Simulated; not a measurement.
A 16-atom cell of (Ga,In)P started in the zinc blende structure, site fractions Ga 0.625, In 0.375, short-range order -0.07 in the first shell of the mixed sites (0 is random, a negative value favours unlike neighbours), space group R3m at the end, an ordered arrangement that its symmetry holds. The mixed sublattice has 8 sites.

The mixing enthalpy is taken against the end members in the zinc blende type, relaxed in the same cell and mesh.

Level of theory: PBE (plane waves to 420 eV, PAW). Scalar-relativistic, without spin–orbit coupling; PBE gaps are too small against experiment. Its k-point mesh 4×4×4, Fermi–Dirac width 0.01 eV.

```
cell      energy at zero smearing (eV)
--------  ----------------------------
GaP                         -36316.459
InP                         -50832.052
Ga5In3P8                    -41759.277
```

Question: Work out the mixing enthalpy per mixed site and the interaction parameter Ω of a regular solution.

Answer: With x = 3/8 of the second end member, ΔH = [-41759.277 − 5/8 × (-36316.459) − 3/8 × (-50832.052)] / 8 = 66 meV against the separate end members. Ω = ΔH / x(1 − x) = 282 meV.
